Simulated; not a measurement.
The complex Ru vacancy + Ta on the Ru site in hcp Ru (the Ru site; Ru 2.66 Å away) and its isolated parts, neutral cells.

Level of theory: PBE, PAW (plane waves to 420 eV). Details: 48-site cell; 4×4×4 shifted k-points; no spin–orbit coupling; finite-size errors of tenths of an eV; the relaxation kept the symmetry of the starting site; flagged in the runs: for some of the defects a host that isn't quite at rest in this cell.

```json
[
 {"defect": "Ru vacancy", "charge": "0", "E_f, elements as references (eV)": "2.78"},
 {"defect": "Ta on the Ru site", "charge": "0", "E_f, elements as references (eV)": "-0.66"}
]
```

Question: Is the complex bound, by how much, and in which charge state?

Answer: The complex has charge 0 and E_f = 1.92 eV: 2.78 + -0.66 − (1.92) = 0.20 eV, within the error of this cell, so no clear binding.
